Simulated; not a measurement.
**CaSe: energy against strain**

CaSe (rock salt, Fm-3m, 26.436 Å³/atom at rest, cube axes along x, y and z) under a strain ε along a cube axis (axis z), the other axes held. PBE in a plane-wave DFT program (PAW, default set), 420 eV, 10×10×10 Γ-centred mesh, Fermi-Dirac smearing 0.05 eV; ions are relaxed within the symmetry of each cell.

Here s stands for strain and y for E less E0.

```
strain (%)  E less E0 (meV/atom)
----------  --------------------
-3.00                          ?
-1.50                       2.08
-1.00                       0.91
-0.50                       0.22
0.00                        0.00
0.50                        0.21
1.00                        0.82
1.50                        1.81
```

Fit y of the 7 rows that show it with a parabola. Least squares gives y = 0.000 - 0.0714·s + 0.8648·s². Residuals (row less fit): 0.027, -0.026, -0.032, 0.000, 0.029, 0.027, -0.029; standard error 0.035 (degrees of freedom: 4). Twice the quadratic coefficient over the volume, 2 × 0.8648 meV × 10⁴ × 0.1602 / 26.436 Å³, is the elastic constant C11 = 105 ± 1.8 GPa.

Question: Predict the withheld y at s = -3.00 from the fit, and compare with the calculation.

Answer: y = 0.000 - 0.0714 × (-3.0) + 0.8648 × (-3.0)² = 7.997 meV/atom. The calculation gives 8.85 meV/atom, 0.853 meV/atom above the prediction (9.6 % of the range of y in the table). The row lies outside the fitted rows, so this is an extrapolation. From the scatter of the fitted rows alone, a prediction at this place has a standard error of 0.133 meV/atom, so the miss is 6.4 times that.

One order more, fitted to all 13 runs of the series, follows each within 0.01, so the miss is the next term of a smooth law. Rows are the converged runs of the series near zero and its far end; series whose fitted rows scatter by over a few per cent of the range, as at a crossing or softening among them, aren't shown in this form. Most that stay on the fit to the last digits aren't either.
